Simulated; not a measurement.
## MgO, response to strain

Start from MgO in the rock salt structure (space group Fm-3m, No. 225; a = 4.159 Å). Axes: x, y, z lie along the cube axes.

Strains are applied to the cell and any free atomic positions relax; under biaxial strain the out-of-plane vector relaxes too.

Calculations: DFT with LDA, PAW potentials and a 420 eV plane-wave cutoff, no SOC.

Candidates:
(a) biaxial strain −1.50 %, plane normal [001], relaxed out of plane
(b) biaxial strain +2.00 %, plane normal [001], relaxed out of plane
(c) biaxial strain +1.50 %, plane normal [001], relaxed out of plane
(d) biaxial strain +2.50 %, plane normal [001], relaxed out of plane
(e) biaxial strain +0.50 %, plane normal [001], relaxed out of plane

Question: Order them by out-of-plane strain, lowest first.

Answer: (d) biaxial strain +2.50 %, plane normal [001], relaxed out of plane (-1.38 %), (b) biaxial strain +2.00 %, plane normal [001], relaxed out of plane (-1.12 %), (c) biaxial strain +1.50 %, plane normal [001], relaxed out of plane (-0.85 %), (e) biaxial strain +0.50 %, plane normal [001], relaxed out of plane (-0.29 %), (a) biaxial strain −1.50 %, plane normal [001], relaxed out of plane (+0.91 %)

Whether these cells are dynamically stable was not tested.
